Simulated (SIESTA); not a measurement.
Worked example: relaxation of cell and atoms of ScCuO2 (P6_3/mmc, 8 atoms in the cell) in SIESTA.

Method: LDA PW92, numerical atomic orbitals DZP, PseudoDojo LDA standard norm-conserving potentials (rewritten from UPF to PSML) in SIESTA.

```xyz
8
Lattice="3.2214 0.0000 0.0000 -1.6107 2.7898 0.0000 0.0000 0.0000 11.3801" Properties=species:S:1:pos:R:3 pbc="T T T"
Sc     0.0000     0.0000     0.0000
Sc     0.0000     0.0000     5.6901
Cu     1.6107     0.9299     8.5351
Cu     0.0000     1.8599     2.8450
O      0.0000     1.8599     4.6697
O      1.6107     0.9299     6.7104
O      1.6107     0.9299    10.3598
O      0.0000     1.8599     1.0203
```

Reference input (self-consistent single point, DFT, LDA PW92, numerical atomic orbitals DZP, PseudoDojo LDA standard norm-conserving potentials (rewritten from UPF to PSML)): XC.functional = LDA; XC.authors = PW92; potentials = PseudoDojo LDA standard; PAO.BasisSize = DZP; PAO.EnergyShift = 0.01 Ry; MeshCutoff = 400 Ry; kgrid.MonkhorstPack = 11 11 3; OccupationFunction = FD; ElectronicTemperature = 0.05 eV; MaxSCFIterations = 150; SCF.Mixer.Method = Broyden; SCF.Mixer.Weight = 0.2. This run's input differs from it in these lines:

```diff
@@ -48,2 +48,7 @@
 Diag.ParallelOverK           true
+MD.TypeOfRun                 FIRE
+MD.Steps                     40
+MD.MaxForceTol               0.02 eV/Ang
+MD.VariableCell              true
+MD.MaxStressTol              0.05 GPa
 WriteForces                  true
```

Output (repeated stretches shortened):

```
        iscf     Eharris(eV)        E_KS(eV)     FreeEng(eV)     dDmax    Ef(eV) dHmax(eV)
   scf:    1   -10238.910361   -13257.281181   -13257.327671  2.547916  0.500558179.260954
   scf:    2   -12960.984090   -14434.779846   -14434.801821  1.861249 -4.348836 78.444007
   scf:    3   -14834.352274   -14686.873119   -14686.873120  2.862039 -6.411670 41.698068
   scf:    4   -14726.617846   -14707.471530   -14707.471530  0.164378 -5.989355 33.037202
   scf:    5   -14737.202971   -14742.377699   -14742.377699  0.831836 -3.549780  7.707710
   [... 9 lines left out ...]
   scf:   15   -14745.506563   -14745.506563   -14745.506563  0.000019 -4.204528  0.000470
   scf:   16   -14745.506563   -14745.506563   -14745.506563  0.000013 -4.204536  0.000447
   scf:   17   -14745.506563   -14745.506563   -14745.506563  0.000013 -4.204559  0.000322
   scf:   18   -14745.506563   -14745.506563   -14745.506563  0.000009 -4.204574  0.000265
SCF Convergence by DM+H criterion
max |DM_out - DM_in|         :     0.0000091911
max |H_out - H_in|      (eV) :     0.0002650895
SCF cycle converged after 18 iterations

Using DM_out to compute the final energy and forces

siesta: E_KS(eV) =           -14745.5066

siesta: E_KS - E_eggbox =    -14745.5066

siesta: Atomic forces (eV/Ang):
     1    0.000000    0.000000    0.000000
     2    0.000000   -0.000000   -0.000000
     3   -0.000031    0.000018    0.000000
     4    0.000031   -0.000018    0.000000
     5    0.000013   -0.000007    0.302990
     6   -0.000013    0.000007   -0.302990
     7   -0.000013    0.000007    0.302990
     8    0.000013   -0.000007   -0.302990
   Tot   -0.000000   -0.000000    0.000000
   Max    0.302990
   Res    0.123695    sqrt( Sum f_i^2 / 3N )
   Max    0.302990    constrained

   [... lines left out ...]
siesta: Pressure (static):        -93.35585415  kBar
siesta: Pressure (total):        -93.35585415  kBar
No target stress found, assuming hydrostatic MD.TargetPressure.
Target stress (kBar)
outcell: Cell volume (Ang**3)        :     96.4565
        iscf     Eharris(eV)        E_KS(eV)     FreeEng(eV)     dDmax    Ef(eV) dHmax(eV)
siesta: Pressure (static):         -0.15690386  kBar
siesta: Pressure (total):         -0.15690386  kBar
outcell: Cell volume (Ang**3)        :     96.4565
siesta: FreeEng =    -14745.690260
   [... lines left out ...]

mulliken: Qtot =       84.000

Mulliken Atomic Populations:
Atom #   charge [q] valence [e]  Species
     1     1.004899    9.995101  Sc
     2     1.004899    9.995101  Sc
     3     0.249981   18.750019  Cu
     4     0.249981   18.750019  Cu
     5    -0.627440    6.627440  O
     6    -0.627440    6.627440  O
     7    -0.627440    6.627440  O
     8    -0.627440    6.627440  O
 Total     0.000000
```

The run converged. 

Summary of the result:
| Property | Result |
|---|---|
| Free energy E − TS | -14745.6903 eV |
| Top of the valence band (on the code's own zero) | -5.47 eV |
| Gap on the k-point mesh | 2.41 eV |
| Pressure | -0.02 GPa |
| Largest force (vector length) | 0.013 eV/Å |
| Final cell | a = b = 3.1425 Å, c = 11.2782 Å, α = β = 90.00°, γ = 120.00° |
| Final volume per atom | 12.06 Å³ |
| Relaxation steps | 27 |

The starting cell comes from a database of computed structures (which also holds hypothetical and non-ambient phases and stackings), without a prior relaxation at this level. Values carry the incompleteness of an atom-centred basis.

Cost on one core of a shared machine: roughly 10 min.
